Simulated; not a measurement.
Consider HfC in the rock salt structure (space group Fm-3m, No. 225; relaxed with 0.1 eV smearing).

```yaml
crystal:
  lattice:
    - [0.00000, 2.32565, 2.32565]
    - [2.32565, 0.00000, 2.32565]
    - [2.32565, 2.32565, 0.00000]
  atoms:
    - { symbol: Hf, position: [0.00000, 0.00000, 0.00000] }
    - { symbol: C, position: [0.50000, 0.50000, 0.50000] }
```

Cartesian axes are those of the cell as printed.

Method: PBE (PAW; 420 eV plane waves; scalar-relativistic without spin-orbit coupling).

For the base:

- Shortest interatomic distance: 2.326 Å

It is then changed as follows: tensile biaxial strain of 0.50 % in the plane normal to [001], as in epitaxy on a mismatched substrate; the out-of-plane cell vector and the atoms relax.

**Question.** Estimate the effect on the out-of-plane strain.

**Answer.** The out-of-plane strain comes out as -0.20 %.

**Question.** What does the calculation give for the energy relative to the base after the change?

**Answer.** The energy goes up by 1.1 meV/atom.

**Question.** How does this affect the shortest interatomic distance?

**Answer.** The shortest interatomic distance drops by 0.005 Å to 2.321 Å.

**Question.** Predict the new in-plane stress.

**Answer.** The mean in-plane stress (compression positive) comes out as -2.7 GPa.

Whether these cells are dynamically stable was not tested. All final runs are without spin polarisation.
